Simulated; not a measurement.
Structures of equal composition on the (111) surface of germanium: Si on one of 1 atoms of the third shell, no caps; Si on all surface atoms, no caps; Si on all atoms bonded under the surface atoms, no caps. The slabs share one bottom face, and each structure is named by its start. These are constructed structures in small cells; real faces may alloy, dewet or reconstruct in larger ones, and not all known structures of the face are among them. Slabs of eight atomic layers (H not counted), Fermi-Dirac smearing of 0.025 eV. Bottom of the slabs: built like the top, H on every dangling bond, free. Relaxed from the named starts with such symmetry as they have, on meshes of like density; energies extrapolated to zero smearing; spin only where a row says so; no spin-orbit coupling, no U. Brackets mark spin-polarised runs, whose order is one that fits the cell.

All values below come from PBE (plane waves to 420 eV, PAW).

Problem. Put the candidates in order of energy per 1x1 cell, lowest first, for PBE.

Solution. Si on all atoms bonded under the surface atoms, no caps (0.000 eV [spin, 0.6 μB a cell], no gap on the mesh), Si on one of 1 atoms of the third shell, no caps (0.032 eV [spin, 0.7 μB a cell], no gap on the mesh), Si on all surface atoms, no caps (0.204 eV [spin, 0.7 μB a cell], no gap on the mesh)
